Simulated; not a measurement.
Base system: YN in the rock salt structure (space group Fm-3m, No. 225).

```yaml
crystal:
  lattice:
    - [0.00000, 2.45302, 2.45302]
    - [2.45302, 0.00000, 2.45302]
    - [2.45302, 2.45302, 0.00000]
  atoms:
    - { symbol: N, position: [0.00000, 0.00000, 0.00000] }
    - { symbol: Y, position: [0.50000, 0.50000, 0.50000] }
```

Cartesian axes are those of the cell as printed.

Calculations: PBE, no spin-orbit coupling, earlier PAW set.

For the base:

Valley order: X along ⟨100⟩ 0.21 eV

Modification: the cell is stretched by 2.49 % along y with no lateral relaxation; the atoms relax in the strained cell.

Problem. Estimate the effect on the valley order.

Solution. The valley order (the lowest conduction-band minima on the path, energy above the VBM, named in the base's zone) changes from X along ⟨100⟩ 0.21 eV to X along [100] 0.20 eV; X along [010] 0.26 eV.

Problem. What does the calculation give for the energy relative to the base after the change?

Solution. The energy rises by 8.1 meV/atom.

Problem. Estimate the effect on the stress.

Solution. The stress (xx, yy, zz, yz, xz, xy; compression positive) is (-1.94, -6.68, -1.94, 0.00, 0.00, 0.00) GPa.

The levels and masses belong to the bands next to the band gap. No phonon test of stability was made.
